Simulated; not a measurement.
**Na2Te: response to strain**

Base system: Na2Te in the anti-fluorite structure (space group Fm-3m, No. 225; a = 7.246 Å). Axes: x, y, z lie along the cube axes.

Strains are applied to the cell and any free atomic positions relax; under biaxial strain the out-of-plane vector relaxes too.

Calculations: unnamed code, PBEsol, PAW, cutoff 420 eV, scalar-relativistic without spin-orbit coupling.

| biaxial strain, plane normal [001], relaxed out of plane (%) | out-of-plane strain (%) |
|---|---|
| -3 | 2.42 |
| -2.5 | 2.01 |
| -2 | 1.60 |
| -1.5 | 1.20 |
| -1 | ? |
| -0.5 | 0.41 |
| 0 | 0.00 |

Question: Fit ε⊥ = −νε + γε² (strains in %) to the rows shown and predict the withheld row.

Answer: Least squares on the printed values gives ν = 0.80 (the biaxial Poisson response) and γ = 0.003 (largest residual 0.01 %); this predicts 0.80 %, and the run gives 0.80 %, in agreement.

Stability against distortions was not tested.
